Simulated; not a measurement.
Consider the following.

End structure of the (111) surface of ScAl3 in its 1x1 cell (cut with top plane 3 Al + Sc, bottom plane 3 Al + Sc), outermost plane spacing 2.37 Å in the ideal cut:

```
CELL_PARAMETERS angstrom
      5.80708     0.00000     0.00000
     -2.90354     5.02908     0.00000
      0.00000     0.00000    33.00000
ATOMIC_POSITIONS crystal
  Al 0.32842 0.16421 0.24370
  Al 0.83579 0.16421 0.24370
  Al 0.83579 0.67158 0.24370
  Sc 0.33333 0.66667 0.24913
  Al 0.67241 0.83620 0.31853
  Al 0.16380 0.83620 0.31853
  Al 0.16380 0.32759 0.31853
  Sc 0.66667 0.33333 0.32087
  Al 0.00081 0.50040 0.39179
  Al 0.49960 0.50040 0.39179
  Al 0.49960 0.99919 0.39179
  Sc 0.00000 0.00000 0.39193
  Al 0.33371 0.16686 0.46393
  Al 0.83314 0.16686 0.46393
  Al 0.83314 0.66629 0.46393
  Sc 0.33333 0.66667 0.46413
  Al 0.66629 0.83314 0.53607
  Al 0.16686 0.83314 0.53607
  Al 0.16686 0.33371 0.53607
  Sc 0.66667 0.33333 0.53587
  Al 0.99919 0.49960 0.60821
  Al 0.50040 0.49960 0.60821
  Al 0.50040 0.00081 0.60821
  Sc 0.00000 0.00000 0.60807
  Al 0.32759 0.16380 0.68147
  Al 0.83620 0.16380 0.68147
  Al 0.83620 0.67241 0.68147
  Sc 0.33333 0.66667 0.67913
  Al 0.67158 0.83579 0.75630
  Al 0.16421 0.83579 0.75630
  Al 0.16421 0.32842 0.75630
  Sc 0.66667 0.33333 0.75087
```

Slab: 32 atoms, Al24Sc8, 16.6 Å thick at the start; k 8x8x1, smearing 0.1 eV, dipole-corrected; all atoms relaxed; held to the start's symmetry, so lower structures may exist; no spin, no spin-orbit, no U.

Question: Predict the work function of the top face from PBE run with an electronic-structure code.

Answer: 4.29 eV

Question: Predict the surface energy (mean of both faces) from PBE.

Answer: 1.22 J/m^2
